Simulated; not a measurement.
Starting structure for F on the 1x1 (100) surface of fcc Cu, one in a 1x1 cell, started at the site 'hollow Cu-Cu-Cu-Cu over Cu at depth 1.8 Å'.

```yaml
crystal:
  lattice:
    - [2.56680, 0.00000, 0.00000]
    - [0.00000, 2.56680, 0.00000]
    - [0.00000, 0.00000, 24.50000]
  atoms:
    - { symbol: Cu, position: [0.50000, 0.50000, 0.39086] }
    - { symbol: Cu, position: [0.00000, 0.00000, 0.46272] }
    - { symbol: Cu, position: [0.50000, 0.50000, 0.53728] }
    - { symbol: Cu, position: [0.00000, 0.00000, 0.60914] }
    - { symbol: F, position: [0.50000, 0.50000, 0.64097] }
```

Method: PBE (plane waves to 420 eV, PAW).

Slab: 5 atoms, 5.3 Å thick at the start under the adsorbate (thin: gaps and levels are the slab's own); k 12x12x1, smearing 0.1 eV, dipole-corrected; 2 atoms held, the rest relaxed; start symmetry kept, larger cells not searched; no spin, no spin-orbit, no U, no dispersion correction. Held atoms (counted from 1): 1, 2.

Question: Which atoms move most when this structure relaxes, how far, and what energy is gained?

Answer: the energy falls by 0.55 eV. At the end it is bonded to 4 Cu. In PBE it is, or lies within 0.03 eV of, the lowest of the starts that converged. Moves over a fifth of the largest (Å, atoms counted from 1):

```csv
atom,Δx,Δy,Δz
F5,0.00,0.00,0.37
```

Path of the relaxation:

```
step  E − E_final (eV)  largest force component (eV/Å)
----  ----------------  ------------------------------
1                0.552                           3.099
2                0.219                           1.980
3                0.001                           0.051
4                0.001                           0.052
5                0.000                           0.023
```
